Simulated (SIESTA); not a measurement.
## Parameter sweep on GaN (P6_3mc, 12 atoms in the cell)

```xyz
12
Lattice="3.1247 0.0000 0.0000 -1.5623 2.7060 0.0000 0.0000 0.0000 15.3325" Properties=species:S:1:pos:R:3 pbc="T T T"
Ga     0.0000     0.0000     0.0000
Ga     0.0000     0.0000     7.6663
Ga     1.5623     0.9020    12.7758
Ga     0.0000     1.8040     5.1096
Ga     1.5623     0.9020     2.5529
Ga     0.0000     1.8040    10.2191
N      0.0000     0.0000    13.4098
N      0.0000     0.0000     5.7436
N      1.5623     0.9020    10.8531
N      0.0000     1.8040     3.1869
N      1.5623     0.9020     0.6363
N      0.0000     1.8040     8.3026
```

Base run A: SIESTA with GGA PBE, numerical atomic orbitals DZP, PseudoDojo PBE standard norm-conserving potentials (rewritten from UPF to PSML), self-consistent single point.

Its settings: XC.functional = GGA; XC.authors = PBE; potentials = PseudoDojo PBE standard; PAO.BasisSize = DZP; PAO.EnergyShift = 0.005 Ry; MeshCutoff = 400 Ry; kgrid.MonkhorstPack = 5 5 1; OccupationFunction = MP; OccupationMPOrder = 0; ElectronicTemperature = 100 meV; MaxSCFIterations = 150; SCF.Mixer.Method = Pulay; SCF.Mixer.Weight = 0.2; SCF.Mixer.History = 6; SCF.DM.Tolerance = 1.0E-04.

The starting cell was generated: these elements placed on a structure prototype, without a prior relaxation; it need not be a known phase or ordering of this composition. Its lattice was rescaled by a random factor within 2.5 % of one. Values carry the incompleteness of an atom-centred basis. In the base run, with a pressure of about 21 GPa the cell is away from its equilibrium volume at this level.

Runs:
- B: XC.authors: PBE → WC [GGA WC]
- C: XC.authors: PBE → AM05 [GGA AM05]
- D: XC.functional: GGA → LDA; XC.authors: PBE → CA; pseudopotentials: PseudoDojo PBE standard → PseudoDojo LDA standard [LDA CA]
- E: XC.functional: GGA → VDW; XC.authors: PBE → DRSLL [VDW DRSLL]
- F: XC.functional: GGA → VDW; XC.authors: PBE → LMKLL [VDW LMKLL]
- G: XC.functional: GGA → VDW; XC.authors: PBE → KBM [VDW KBM]
- H: XC.functional: GGA → VDW; XC.authors: PBE → BH [VDW BH]

| run | pressure (GPa) | largest force (eV/Å) | gap on the mesh (eV) |
|---|---|---|---|
| A | 20.89 | 0.141 | 2.228 |
| B | 15.14 | 0.131 | ___ |
| C | 14.33 | 0.133 | 2.162 |
| D | 8.12 | 0.118 | ___ |
| E | 27.53 | 0.151 | 2.378 |
| F | 31.99 | 0.144 | 2.328 |
| G | 20.64 | 0.135 | 2.255 |
| H | ___ | 0.149 | 2.189 |

**Question.** Some entries are withheld; supply them.

**Answer.** 
- B, gap on the mesh (eV): 2.121
- D, gap on the mesh (eV): 2.279
- H, pressure (GPa): 16.71
